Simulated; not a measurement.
Base system: BaTiO3 in the cubic perovskite structure (space group Pm-3m, No. 221; a = 3.970 Å).

One thing is altered: Re takes the place of Ti on all its sites; the structure is relaxed again.

Levels (PAW, earlier PAW set): PBEsol (420 eV, scalar-relativistic without spin-orbit coupling); PBEsol+SOC (420 eV, spin-orbit coupling included).

The geometry is relaxed with PBEsol.

| Quantity | Result |
|---|---|
| PBEsol pressure | 0.0 GPa |

With PBEsol+SOC at the same geometry, the pressure goes from zero to 0.7 GPa.

Single points use the geometry relaxed with PBEsol. The spin-orbit shifts are approximate. Stability against distortions was not tested. For BaReO3 in this form, whether it has been made was not checked. No Hubbard U is applied, and correlation can decide whether such a compound is a metal. The runs without spin-orbit coupling are not spin-polarised. An odd electron count without spin: BaReO3. Many cubic perovskites are stable only at high temperature; tilts and polar distortions were not tested. This is not the structure that BaTiO3 has at room temperature and ambient pressure.
